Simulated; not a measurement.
Impurities on the Ga site of wurtzite GaN. The bounds on chemical potentials count only the phases computed here; "not settled" covers levels within 0.1 eV of a band edge, carriers that are partly localised and levels whose charge states may not be stable. Moments marked "quenched" or "fractional" come from a carrier spread over the host's bands in a small periodic cell; an isolated neutral shallow donor or acceptor of this kind has one unpaired spin.

Calculation: PBE, PAW (plane waves to 420 eV). Details: 96-site cell; 2×2×2 shifted k-points; host gap 1.71 eV; charged states image-corrected; no Hubbard U; finite-size errors of tenths of an eV; flagged in the runs: for some of the defects a doubtful potential alignment, a host whose relaxation on this sampling wasn't shown to rest, a strain field that reaches the edge of the cell.

```json
[
 {"impurity": "Ge", "neighbours in the neutral state (Å)": "N 1.91, N 1.91, N 1.91, N 1.92", "moment (μB)": "quenched", "E_f of the neutral state (eV; limit and bounding phases)": "–", "levels above the VBM (eV)": "shallow donor"},
 {"impurity": "Si", "neighbours in the neutral state (Å)": "N 1.79, N 1.80, N 1.80, N 1.80", "moment (μB)": "quenched", "E_f of the neutral state (eV; limit and bounding phases)": "–", "levels above the VBM (eV)": "shallow donor"},
 {"impurity": "Mg", "neighbours in the neutral state (Å)": "N 2.05, N 2.05, N 2.06, N 2.06", "moment (μB)": "fractional", "E_f of the neutral state (eV; limit and bounding phases)": "–", "levels above the VBM (eV)": "shallow acceptor"},
 {"impurity": "Cu", "neighbours in the neutral state (Å)": "N 2.00, N 2.00, N 2.00, N 2.01", "moment (μB)": "2.0", "E_f of the neutral state (eV; limit and bounding phases)": "4.35 (Ga-rich, Ga2Cu (P4/mmm))", "levels above the VBM (eV)": "not settled"},
 {"impurity": "Zn", "neighbours in the neutral state (Å)": "N 2.02, N 2.04, N 2.04, N 2.04", "moment (μB)": "fractional", "E_f of the neutral state (eV; limit and bounding phases)": "–", "levels above the VBM (eV)": "shallow acceptor"},
 {"impurity": "Ca", "neighbours in the neutral state (Å)": "N 2.23, N 2.24, N 2.24, N 2.25", "moment (μB)": "1.0", "E_f of the neutral state (eV; limit and bounding phases)": "–", "levels above the VBM (eV)": "not settled"},
 {"impurity": "Gd", "neighbours in the neutral state (Å)": "N 2.21, N 2.21, N 2.21, N 2.23", "moment (μB)": "7.0", "E_f of the neutral state (eV; limit and bounding phases)": "1.71 (Ga-rich, GdGa6 (P4/nbm))", "levels above the VBM (eV)": "not settled"}
]
```

Deep levels: none settled (for Cu a 0/−1 level comes out about 0.80 eV above the VBM, but which of its charge states are stable is left open). Shallow donors: Ge, Si. Shallow acceptors: Mg, Zn (in PBE, which tends to spread holes over the host and so can make acceptors look too shallow). No level in the gap: none. Not decided here: Cu, Ca, Gd.
